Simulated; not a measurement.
We consider B20 (FeSi-type) MnSi, described by r²SCAN (plane waves, PAW).

Numerical settings: plane-wave cutoff 560 eV, 12×12×12 k mesh, Fermi–Dirac smearing 0.05 eV, spin-polarised with parallel moments, scalar-relativistic PAW data made under PBE.

The cell is scaled about its equilibrium volume:

Shape and atoms are relaxed at each volume.

```json
[
 {"V (Å³/atom)": "11.353", "P (GPa)": "8.33", "moment (μB per cell of 8 atoms)": "7.95"},
 {"V (Å³/atom)": "11.589", "P (GPa)": "3.95", "moment (μB per cell of 8 atoms)": "8.04"},
 {"V (Å³/atom)": "11.826", "P (GPa)": "-0.01", "moment (μB per cell of 8 atoms)": "8.10"},
 {"V (Å³/atom)": "12.063", "P (GPa)": "-3.48", "moment (μB per cell of 8 atoms)": "8.17"},
 {"V (Å³/atom)": "12.299", "P (GPa)": "-6.52", "moment (μB per cell of 8 atoms)": "8.25"}
]
```

Note: the collinear magnetic order is the start's and need not be the measured one; the bulk modulus comes from volumes at which shape and atoms were relaxed.

The program is an electronic-structure code.
